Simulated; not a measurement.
## H2O on monolayer 1H WS2, one in a 3x3 cell, started at the site 'over W at depth 1.6 Å'

Host crystal: monolayer 1H WS2, with a band gap (PBE, scalar-relativistic without spin-orbit coupling).

Level of theory: HSE06, at the PBE geometry (plane waves to 420 eV, PAW).

Slab: 30 atoms; k 2x2x1, smearing 0.01 eV, dipole-corrected; single point; no symmetry held, on the structure that PBE left; no spin, no spin-orbit, no U, no dispersion correction. At the end no host atom lies within bonding distance. In PBE it is, or lies within 0.03 eV of, the lowest of the starts that converged; the order may differ at this level.

- adsorption energy against H2O(g) at the same level = -0.028 eV
- change of the step from the bottom to the top vacuum level, against the clean slab = 0.26 eV
- height of the binding atom over the mean of the host atoms within 0.3 Å of the top one = 327.6 pm
- nearest host atoms of the binding atom = S at 3.74 Å, S at 3.75 Å, S at 3.78 Å
- cost = around 30 core-minutes (rough)

A negative adsorption energy means that the adsorbate is more stable on the surface than in its reference.
